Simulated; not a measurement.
We look at the strain energy of CdSe, cell A over cell B. The value is E(A) − E(B), in meV per atom.

A: CdSe (wurtzite, P6₃mc), 4 atoms in the cell, strained: lattice held at the given values, k-point mesh 8×8×4 on the run's own vectors.
```
CELL_PARAMETERS angstrom
      4.51993     0.00000     0.00000
     -2.25997     3.91438     0.00000
      0.00000     0.00000     6.94804
ATOMIC_POSITIONS crystal
  Cd 0.66667 0.33333 0.49418
  Cd 0.33333 0.66667 0.99418
  Se 0.66667 0.33333 0.88168
  Se 0.33333 0.66667 0.38168
```

B: CdSe (wurtzite, P6₃mc), 4 atoms in the cell, strained: lattice held at the given values, k-point mesh 8×8×4 on the run's own vectors.
```
CELL_PARAMETERS angstrom
      4.34609     0.00000     0.00000
     -2.17304     3.76382     0.00000
      0.00000     0.00000     7.08984
ATOMIC_POSITIONS crystal
  Cd 0.66667 0.33333 0.49995
  Cd 0.33333 0.66667 0.99995
  Se 0.66667 0.33333 0.87591
  Se 0.33333 0.66667 0.37591
```

All numbers come from an electronic-structure code, plane waves with PAW, the program's default PAW set, cutoff 420 eV, 500 eV for r2SCAN. The structures are at rest with PBE, within the held lattices; other levels are single points on them. HSE06 runs on coarser k-point meshes, mended by the PBE difference between the two meshes. Neutral cells; Fermi-Dirac smearing of at most 0.05 eV in the solids, energies taken to zero width. The lattices are those relaxed with PBE or held as stated, so at other levels the solids can be strained, which adds to the spread. A dispersion term (D3(BJ), or D4 for r2SCAN) was computed beside these levels and is taken off wherever the name lacks it. Static lattices, no vibrational contributions.

Task: What value does PBE give?

Result: 11 meV/atom for A less B, so CdSe (wurtzite, P6₃mc) (B) lies lower.

Task: List the value at the remaining levels and say how far they part.

Result: 
```json
[
 {"Method": "r2SCAN", "value (meV/atom)": "26", "less PBE": "15"},
 {"Method": "HSE06", "value (meV/atom)": "23", "less PBE": "12"}
]
```

The levels span 15 meV/atom, from PBE (11) to r2SCAN (26).
